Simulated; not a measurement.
Start from SrO in the rock salt structure (space group Fm-3m, No. 225).

```
SrO
1.0
    0.00000     2.56121     2.56121
    2.56121     0.00000     2.56121
    2.56121     2.56121     0.00000
Sr O
1 1
Direct
  0.00000   0.00000   0.00000
  0.50000   0.50000   0.50000
```

Cartesian axes are those of the cell as printed.

Computed with Kohn–Sham DFT with the PBEsol functional, run with PAW and 420 eV plane waves, scalar-relativistic without spin-orbit coupling.

It is then changed as follows: biaxial strain +2.50 %, plane normal [001], relaxed out of plane (Cartesian); in-plane vectors clamped, the third vector and the atoms free.

Q: What happens to the out-of-plane strain and energy relative to the base?

A: The out-of-plane strain comes out as -1.25 %; the energy goes up by 12 meV/atom.

No phonon test of stability was made.
